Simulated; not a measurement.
A thermal frame of free sheet of monolayer 1T SnSe2, cell Sn16Se32, with vacuum along z, from MD with PBE, large-core Se at 540 K. These are PBE, large-core Se (plane waves, PAW) values and carry that method's errors.

- plane-wave cutoff: 420 eV
- k-points: Γ only
- Fermi-Dirac width: 0.050 eV
- spin: not polarised; no spin-orbit coupling

A check of the k-sampling: on the last frame of the same run a denser mesh moved the PBE, large-core Se forces by 0.040 eV/Å rms and the free energy by -33 meV/atom.

```xyz
48
Lattice="15.4740 0.0000 0.0000 -7.7370 13.4009 0.0000 0.0000 0.0000 16.1901" Properties=species:S:1:pos:R:3:forces:R:3 pbc="T T T"
Se    0.1530    1.8322    9.3873  -0.403   0.600  -0.028
Se    1.8584    0.7666    6.0491  -0.182   0.388   0.470
Sn   -0.0844   -0.3154    7.7671   1.578   0.496  -0.546
Se   -2.0694    5.2231    9.6407   0.758   0.031   0.051
Se   -0.1900    4.2330    6.1593  -0.653   0.478  -0.316
Sn   -1.9856    2.9492    8.0464  -0.240   0.965   0.909
Se   -3.8220    8.7474    9.7935  -0.191   0.140  -0.255
Se   -2.0210    7.6900    6.6056   0.353  -0.312  -0.307
Sn   -3.9632    6.5038    8.2357   0.682   0.230   0.204
Se   -5.7083   12.1014    9.5038  -0.440  -0.422  -0.090
Se   -3.8274   11.0672    6.1889   0.370  -0.003   0.926
Sn   -5.9044    9.7056    8.2836   0.540   0.653   0.157
Se    3.6442    1.8509    9.3431   0.181   1.077  -0.284
Se    6.0454    1.0396    6.3022  -0.323  -0.780  -0.218
Sn    3.8597   -0.2170    7.8165   0.205  -0.191  -0.601
Se    1.8071    5.2019    9.2923   0.350  -0.108   0.343
Se    3.8498    4.1770    6.1158  -0.785   0.551  -0.408
Sn    1.6083    3.1093    7.5173   1.721  -1.200   0.476
Se    0.0031    8.7520    9.5695  -0.121  -0.011  -0.270
Se    1.9448    7.6558    6.2389  -0.371  -0.465  -0.270
Sn   -0.0298    6.3787    7.8809  -0.895   0.901  -0.029
Se   -2.0874   12.3790    9.7497   0.685  -0.625  -1.136
Se   -0.1868   11.0843    6.3746   0.953   0.099  -0.079
Sn   -1.9008   10.0549    8.0045  -1.105  -0.439   0.841
Se    7.6181    2.2771    9.4977  -0.169  -0.387   0.271
Se    9.7098    0.9561    6.5308   0.242  -0.245  -0.117
Sn    7.8918   -0.1656    8.0888  -0.436   0.462   0.750
Se    5.8625    5.4586    9.1182  -0.848  -0.470   0.824
Se    7.8161    4.2954    6.2621   0.299  -0.361  -0.769
Sn    5.6354    3.1681    7.6509   0.667  -0.296   1.210
Se    3.6284    8.6080    9.4121   0.682   0.141  -0.092
Se    5.8686    7.7525    6.0411  -0.170  -0.206   0.409
Sn    3.7710    6.3885    7.7970   0.346   0.709  -0.443
Se    2.0398   12.1899    9.8608  -0.294  -0.401  -1.029
Se    3.7274   11.0257    6.4978   0.269   0.243  -0.931
Sn    1.7901    9.7592    7.8528  -0.149   0.198   0.868
Se   11.6090    1.8465    9.6223   0.007   0.695   0.355
Se   13.4156    0.9697    6.3990   0.118  -0.791  -0.969
Sn   11.7737   -0.3317    8.1336  -1.788   0.808   0.084
Se    9.3626    5.5293    9.5873   0.572  -0.136   0.217
Se   11.6528    4.3461    6.5994  -0.644  -0.290  -0.316
Sn    9.5998    3.2391    8.1004   0.364  -0.511  -0.377
Se    7.4942    8.4150    9.3651   0.026   0.863   0.640
Se   10.0569    7.8842    6.4516  -0.628  -0.520  -0.241
Sn    7.8276    6.4647    7.6140  -0.411   0.792  -0.825
Se    6.0176   12.1882    9.5279  -0.130  -1.173   0.609
Se    8.0143   10.8914    6.3205  -0.968  -0.226   0.224
Sn    5.7551    9.8526    7.7500   0.382  -0.952   0.106
```

free energy on this k-sampling (the code's own zero, frozen cores included): -178901.0 eV
rms force component: 0.596 eV/Å
largest force: 2.15 eV/Å on atom 18
